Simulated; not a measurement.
Starting structure for a constructed model of the (111) surface of fcc Ag, a pseudomorphic layer of V in the other hollow (bottom of the slab: a bare face, its two planes held).

```yaml
crystal:
  lattice:
    - [2.93338, 0.00000, 0.00000]
    - [-1.46669, 2.54038, 0.00000]
    - [0.00000, 0.00000, 31.00000]
  atoms:
    - { symbol: Ag, position: [0.33333, 0.66667, 0.26497] }
    - { symbol: Ag, position: [0.66667, 0.33333, 0.34223] }
    - { symbol: Ag, position: [0.00000, 0.00000, 0.41949] }
    - { symbol: Ag, position: [0.33333, 0.66667, 0.49675] }
    - { symbol: Ag, position: [0.66667, 0.33333, 0.57401] }
    - { symbol: Ag, position: [0.00000, 0.00000, 0.65127] }
    - { symbol: V, position: [0.66667, 0.33333, 0.73503] }
```

Calculation: PBE (plane waves to 420 eV, PAW).

Slab: 7 atoms, 14.6 Å thick at the start with caps and adatoms; k 15x15x1, smearing 0.1 eV, dipole-corrected; 2 atoms held, the rest relaxed; held to the start's symmetry, so lower structures may exist; spin-polarised, no spin-orbit, no U. Held atoms (counted from 1): 1, 2.

Q: Which atoms move most when this structure relaxes, how far, and what energy is gained?

A: the energy falls by 0.12 eV. In PBE it lies 0.01 eV a 1x1 cell over the lowest computed structure of the same composition (a pseudomorphic layer of V in the host's stacking). Moves over a fifth of the largest (Å, atoms counted from 1):

```csv
atom,Δx,Δy,Δz
V7,0.00,0.00,-0.27
```

Path of the relaxation:

```tsv
step	E − E_final (eV)	largest force component (eV/Å)
1	0.117	0.660
2	0.004	0.130
3	0.001	0.041
4	0.000	0.001
```
